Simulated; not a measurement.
Structure of amorphous Ge$_{54}$Se$_{54}$ (periodic cell):

```xyz
108
Lattice="14.5858 0.1509 -0.1205 0.1509 13.6447 0.1032 -0.1205 0.1032 14.9465" Properties=species:S:1:pos:R:3 pbc="T T T"
Ge     7.2411     6.4881     4.3913
Ge    14.3464    11.8783     7.5627
Ge    11.1656     5.9039    11.5102
Ge     3.2895     7.0542    13.8413
Ge     6.6373    13.6384     7.2787
Ge     2.2007     8.2526    10.0512
Ge     1.9780    12.2517     8.8751
Ge    12.2060    12.1433     0.1128
Ge     8.0630     3.6918     4.9924
Ge     5.5169     8.8936     6.3818
Ge    13.0431    12.2705    10.7450
Ge     9.7300    10.7776     9.0286
Ge     1.4891     1.9101     0.8127
Ge     7.5223     6.7018     1.3340
Ge     2.5467    12.8621    11.9787
Ge     8.2946     4.6664    11.6502
Ge     8.9022    10.2581     1.3586
Ge    12.1719     3.5563    11.2155
Ge    10.0848     0.5287     3.6334
Ge     8.0356    13.5054     0.8646
Ge     0.8604     3.8275    11.7213
Ge     2.5848    11.6269     0.8895
Ge     5.0053    10.3176     3.1429
Ge    14.3808     7.4223     9.3918
Ge     0.2056     0.4239    13.9343
Ge    10.7143     6.1931    14.1057
Ge     9.2945     3.8662    13.9371
Ge     5.4560    10.4641    10.3054
Ge    11.3157     5.7402     5.6307
Ge     1.5227     4.2225     7.9313
Ge     6.8069     3.1307    13.6077
Ge    12.4061    11.3715     2.8626
Ge     5.8664     5.1679    14.8514
Ge    12.5106    13.3610     6.7446
Ge    13.5186     7.7204     6.9608
Ge     7.0817     1.2321     2.8682
Ge    10.0865     2.0200     1.3591
Ge    10.4489     9.0604     5.2493
Ge     4.1284     5.6790     5.6853
Ge    13.4902     2.6376     0.4575
Ge     6.0510     8.7301    13.3556
Ge     5.5322    12.0147    13.2270
Ge    14.5551     9.4857     1.4211
Ge    12.6933     6.8538     1.7704
Ge     8.0762     1.0567     5.3384
Ge     9.9533     0.4111     8.6603
Ge     3.0163     5.8259     2.4285
Ge    13.1692     9.3193     4.9059
Ge    12.4326     8.4257    13.5801
Ge     1.6678     8.7139     6.4853
Ge     3.6211     1.2246     7.8527
Ge     2.8180     2.2785     4.8515
Ge     3.5902     0.3848     3.4735
Ge     4.0871     5.2010    10.1966
Se     7.3113    11.3955     8.3389
Se    12.4755     0.3831     4.3106
Se     2.8681     6.4969     8.2589
Se    11.9589     3.5039     2.0732
Se     6.9311     0.7287    13.5397
Se     2.1675     6.0864    11.7764
Se     6.3511     3.2711    11.1818
Se     0.0143     7.5396    14.8502
Se     0.4258    10.7884     5.4818
Se     1.6625     3.8503     3.4590
Se    14.2224     4.9038     9.5005
Se     0.5878     0.8305    11.5169
Se     8.6977     7.6886    14.3409
Se     6.6509    11.4835     1.1979
Se     2.8884     2.9377     9.7177
Se     6.2765     6.4110     6.7988
Se    12.9605    10.3816     8.8660
Se    10.4094     3.5835     5.7546
Se     3.4983     8.3801     4.8011
Se    12.4374     7.9031    10.9024
Se     1.6075    13.4822     2.4438
Se     1.3989     1.3561     6.5509
Se     3.4478    13.4523    14.1966
Se     5.2711     5.1633     3.3295
Se     7.4236    10.1956    11.9721
Se    12.1051    10.9139    12.8549
Se     8.0615     1.7539     8.2766
Se     4.9279     1.3780     1.7292
Se    10.5699     7.0313     3.7017
Se    10.2431    12.3593     6.9573
Se     5.6015     6.4389    12.6388
Se     9.2569     6.0588     9.9730
Se    13.3827     4.3439    13.4330
Se    13.6713     5.5133     5.8118
Se    12.1062     1.4406     8.3609
Se     0.4010    11.6545    14.4438
Se    10.9035     7.4970     7.3071
Se     4.7326    12.9829    10.8427
Se     9.5372    12.1343    14.6156
Se     3.9628     9.8293    12.6884
Se     4.7105    12.2856     4.8375
Se    14.5025     7.8619     3.4250
Se     4.7173     2.9343     6.1765
Se    12.2609     0.9499    13.9548
Se     1.1837    11.0685    11.0495
Se     9.9877    11.6657     3.4187
Se     3.5533     4.6676     0.1371
Se     8.1975     3.3951     2.3418
Se    11.9217     9.2723     1.2240
Se    10.1745    12.6737    10.7164
Se     9.9350     2.5947    11.8786
Se     7.0210     9.2043     4.3008
Se     5.6923     8.3139     0.8104
Se     3.0355    10.1267     8.0818
```

Computed with PBE, scalar-relativistic without spin-orbit coupling, PAW (unnamed code default set, large-core Se) (plane waves to 420 eV).

Preparation: random packing, a CHGNet melt and quench, and a DFT relaxation. The hot cell started wider than the set density and was brought back towards it in steps. It is the lowest in DFT energy of 8 quenches. It is a model cell: composition and starting density were chosen by hand, and all elements were melted together. No dispersion term was used. Its density started from a set value of 4.57 and ended at 4.57 g/cm³. The simulated quench (nominally 60 K/ps over its main leg) is rapid and tends to freeze in more defects than a deposited or slowly cooled glass has. Values belong to this one cell and scatter from quench to quench. The volume was held where the preparation left it and the shape relaxed, at a PBE pressure of 0.7 GPa. Stress components on the final sampling reach 0.8 GPa.

Cut-offs for bonds: Ge-Ge 2.84 Å, Ge-Se 2.94 Å, Se-Se 2.76 Å.

Problem. Give the coordination numbers, mean bond lengths and angles.

Solution. 
- Mean coordination of Ge = 3.54 (1 with 2, 24 with 3, 28 with 4, 1 with 5)
- Mean coordination of Se = 2.72 (17 with 2, 35 with 3, 2 with 4)
- Mean Ge-Se bond = 2.574 Å (spread 0.132 Å, 147 counted)
- Mean Ge-Ge bond = 2.634 Å (spread 0.068 Å, 22 counted)
- Bond angle at Ge = mean 102.4°, spread 19.2°
- Bond angle at Se = mean 96.8°, spread 17.2°
